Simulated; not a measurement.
Point defect Al_Hf+V_O in metastable polar orthorhombic HfO2

Calculation: PBE, PAW (plane waves to 420 eV). A supercell of 96 sites (2×2×2 repeats of a cell of 12 atoms) was used; the energies come from a 2×2×2 shifted sampling of its zone. Sites at the start: the Hf site; O(1) 2.04 Å away. Finite-size correction: monopole term and site-potential alignment. Dielectric constants: PBE linear response of the host. Host gap at this level: 4.36 eV. Finite-size and sampling errors can reach tenths of an eV here. Levels are measured in PBE's own, too narrow, gap. Spin–orbit coupling is left out, which matters for these heavy elements. Each state is the lowest found from its start.

Formation energies E_f are given with the Fermi level at the valence-band maximum. Chemical conditions: O-rich (Δμ(Hf) = -10.30 eV, Δμ(O) = 0.00 eV, Δμ(Al) = -7.45 eV, bounded by corundum; only phases computed here count, gases as isolated molecules at 0 K). Reference phases: Al: fcc Al, Hf: hcp Hf, O: O2 molecule in a box.

The name describes the start; the neighbours show where the atoms ended.

Charges with a result: +1, 0. Others weren't obtained, and one of them could lie lower, also by skipping a charge.

| charge | moment (μB) | point group | largest move off a lattice site (Å) | neighbours of the last Al atom of the defect at the end (Å) | image correction with alignment (eV) | E_f, O-rich (eV) |
|---|---|---|---|---|---|---|
| +1 | not spin-polarised | C1 | 0.60 | O 1.84, O 1.88, O 1.91, O 1.93, O 1.95 | -0.34 | 1.58 |
| 0 | 1.0 | C1 | 0.48 | O 1.89, O 1.92, O 1.93, O 1.94, O 1.98, O 2.92 | 0.00 | 4.89 |

Point groups are those of the whole cell at tolerances of 0.03 and 0.1 Å ("near" where only the looser one holds); none is given for unsettled states.

Transition levels above the valence-band maximum: ε(+1/0) = 3.31 eV. On the lower envelope of the bound states, inside the gap: (+1/0) at 3.31 eV.

Flagged in the runs: a host whose relaxation on this sampling wasn't shown to rest, a strain field that reaches the edge of the cell.

All states together cost roughly 2.5 core-hours.
